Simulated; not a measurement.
The starting structures come from a database of crystals and need not be the phases stable at ambient conditions.

 Where the default PAW files enter, the runs use the earlier of the program's two default sets.

**Evanescent states of VCu3Te4 (P-43m, not sure to be the ambient phase, 8 atoms a cell, 25.6 Å³ an atom, -2 GPa at this level) along the normal of (001)**

These are PBEsol (plane waves, PAW) values and carry that method's errors.

The gap is the functional's own, uncorrected, and κ follows it; spin-orbit coupling is left out. Mid-gap values are interpolated between the computed energies.

Energies count from the valence-band top; κ is the least over a 6×6 mesh across the current.

| E (eV) | κ (1/Å) | where |
|---|---|---|
| 0.03 | 0.043 | off Γ |
| 0.07 | 0.073 | off Γ |
| 0.12 | ? | off Γ |
| 0.17 | ? | off Γ |
| 0.23 | ? | off Γ |
| 0.28 | ? | off Γ |
| 0.33 | ? | off Γ |
| 0.38 | ? | off Γ |
| 0.42 | ? | off Γ |
| 0.47 | 0.146 | off Γ |
| 0.53 | 0.097 | off Γ |

Question: Complete the blanks.

Answer: 
- 0.12, κ (1/Å): 0.093
- 0.17, κ (1/Å): 0.109
- 0.23, κ (1/Å): 0.121
- 0.28, κ (1/Å): 0.132
- 0.33, κ (1/Å): 0.142
- 0.38, κ (1/Å): 0.150
- 0.42, κ (1/Å): 0.157
